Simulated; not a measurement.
**CdGa2Se4, response to strain**

Take CdGa2Se4 (space group I-4, No. 82; a = 5.8681 Å, c = 10.9788 Å) as the base. Axes: x, y, z lie along a, b, c of the conventional cell.

Strains are applied to the cell and any free atomic positions relax.

Computed with DFT with PBE, PAW potentials and a 420 eV plane-wave cutoff, without spin-orbit coupling.

Notes on the quantities. energy relative to the base: free energy F.

```tsv
uniaxial strain ε_xx (%)	energy relative to the base (meV/atom)
-3	3.7
-2.25	2.0
-1.5	?
-0.75	0.2
0	0.0
```

### Question
Fit ΔE = Aε² + Bε³ (ε in %) to the rows shown and predict the withheld row.

### Answer
Least squares on the printed values gives A = 0.346 and B = -0.022 meV/atom (largest residual 0.0 meV/atom); this predicts 0.9 meV/atom, and the run gives 0.9 meV/atom, in agreement.

Stability against distortions was not tested.
